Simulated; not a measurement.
Input and output of a self-consistent single point for FeRh (P4mm, 2 atoms in the cell) (unnamed code).

Method: LDA (PW92), default PAW files made with PBE (plane waves; the unnamed code).

```
FeRh
1.0
    3.00705     0.00000     0.00000
    0.00000     3.00705     0.00000
    0.00000     0.00000     3.00705
Fe Rh
1 1
Cartesian
  0.00000   0.00000   0.05000
  1.50353   1.50353   1.50353
```
Moments meant for the start (each program seeds them in its own way; μB, in the order of the atoms Fe Rh): 4.0 1.0.

Reference input (self-consistent single point, DFT, LDA (PW92), plane waves, default PAW files made with PBE): basis.ecutwfc = 420 eV; kpoints.mp_grid.grid = 11 11 11; hamiltonian.xc = lda; hamiltonian.pseudopotentials = {kind: paw} (the program's default PAW files); magnetization.spin_polarized = true; scf.occupations.method = gaussian; scf.occupations.width = 0.1 eV. This run's input differs from it in these lines:

Unnamed-code input:
```diff
@@ -12,3 +12,3 @@
 kpoints:
-  mp_grid: { grid: [11, 11, 11] }
+  mp_grid: { grid: [18, 18, 18] }
 hamiltonian:
@@ -19,3 +19,3 @@
 scf:
-  occupations: { method: gaussian, width: 0.1 }
+  occupations: { method: fermi_dirac, width: 1.0 }
 output:
```

Output, abridged:

```
SCF iter   1: F=—  HF=-10705.211086 eV  |F-HF|=—  |Δ(HF+E_count)|=         —  Δρ=2.55e-1 (↑2.55e-1 ↓2.07e-1)  dr2=3.26e0  dr2_m=1.28e1  M=0.960 μB ∫|m|=0.960 μB  β_m=0.30  ethr=3.10e-3  ⟨swp⟩=4.8  Hψ=124151  notcnv=0
Mixer restart at iter 1: flushing history
all-band conjugate gradients solve this SCF's bands
preconditioner: auto → none
   [... lines left out ...]
SCF iter  11: F=—  HF=-10703.004727 eV  |F-HF|=—  |Δ(HF+E_count)|=   9.53e-8  Δρ=7.13e-7 (↑7.13e-7 ↓6.92e-7)  dr2=5.34e-10  dr2_m=1.06e-11  M=0.000 μB ∫|m|=0.000 μB  β_m=0.78  ethr=7.09e-10  ⟨swp⟩=2.3  Hψ=39038  notcnv=0
SCF iter  12: F=-10703.004727 eV  HF=-10703.004727 eV  |F-HF|=3.75e-9  |Δ(HF+E_count)|=  5.22e-10  Δρ=1.77e-6 (↑1.77e-6 ↓1.72e-6)  dr2=3.94e-9  dr2_m=5.84e-13  M=0.000 μB ∫|m|=0.000 μB  ethr=1.62e-12  ⟨swp⟩=1.0  Hψ=91116  notcnv=0
SCF 1 converged in 12 iterations: F = -10703.004727 eV  dr2 = 3.94e-9
WARN: the starting moments were not kept: the SCF closed with an absolute magnetisation of 6.3e-7 μB, where they sum to 5 μB in size (2 sites) …
Magnetization: 0.0000 μB (16.5000 up, 16.5000 down)
   [... lines left out ...]
Absolute magnetization: 0.0000 μB (∫|ρ↑−ρ↓|, with the PAW one-centre terms)
Free energy (F): -10703.004727 eV
Fermi energy:    18.813492 eV
   [... lines left out ...]
  atom   2  Rh     0.00000000     0.00000000     0.26417197
--- Stress (GPa, compression-positive) ---
       -5.156760       0.000000       0.000000
        0.000000      -5.156760       0.000000
       -0.000000       0.000000      -5.305164
  P = ⅓ Tr σ = -5.2062 GPa (-52.062 kbar)
  The stress holds the Pulay correction. Without it, at fixed plane waves, as pw.x and ABINIT print it: P = -5.3063 GPa
```

The run converged in 12 iterations. Against the reference run the free energy goes down by 2.37 eV/atom, the pressure goes from -14.85 to -5.21 GPa, the largest force goes from 0.176 to 0.264 eV/Å and the size of the net moment goes from 2.10 to 0.00 μB/atom.

The starting cell comes from a database of computed structures (which also holds hypothetical and non-ambient phases and stackings), without a prior relaxation at this level. Its lattice was rescaled by up to half a per cent. One atom was moved a little off its site on purpose. The starting moments vanished: a Fermi–Dirac width of 1 eV is far too wide for this magnet and washes out its exchange splitting, so the non-magnetic result is an artefact of the smearing. The fall in free energy comes from the smearing's entropy term (−TS = −8.56 eV per cell, against −0.01 eV in the reference run) and doesn't show a more stable state. The reference run is ferromagnetic; the two-atom cell can't hold FeRh's antiferromagnetic order. The program warned that a starting moment was not kept. With a pressure of about -5 GPa the cell is away from its equilibrium volume at this level and smearing. The unnamed code's pressure includes its estimate of the finite-basis (Pulay) stress.

Cost on one core of a shared machine: roughly 2 min.
